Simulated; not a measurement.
Structures of equal composition on the (111)B surface of 3C silicon carbide (C plane on top): (√3x√3)R30° C adatom at H3; (√3x√3)R30° C adatom at T4. The slabs share one bottom face, and each structure is named by its start. These are constructed structures in small cells; real faces may alloy, dewet or reconstruct in larger ones, and not all known structures of the face are among them. Slabs of about 11 Å, Fermi-Dirac smearing of 0.025 eV. Bottom of the slabs: H caps. Relaxed from the named starts with such symmetry as they have, on meshes of like density; energies extrapolated to zero smearing; spin only where a row says so; no spin-orbit coupling, no U. Brackets mark spin-polarised runs, whose order is one that fits the cell. Where a second, spin-polarised start was run, the lower counts.

Calculation: r2SCAN, at the PBE geometry (plane waves to 500 eV, PAW).

### Question
Rank these by energy per 1x1 cell (lowest first), as r2SCAN, at the PBE geometry gives it.

### Answer
(√3x√3)R30° C adatom at T4 (0.000 eV (3 C–C bonds formed) [spin, 1.0 μB a cell], gap 1.34 eV on the mesh), (√3x√3)R30° C adatom at H3 (0.260 eV (3 C–C bonds formed) [spin start, no net moment], no gap on the mesh)
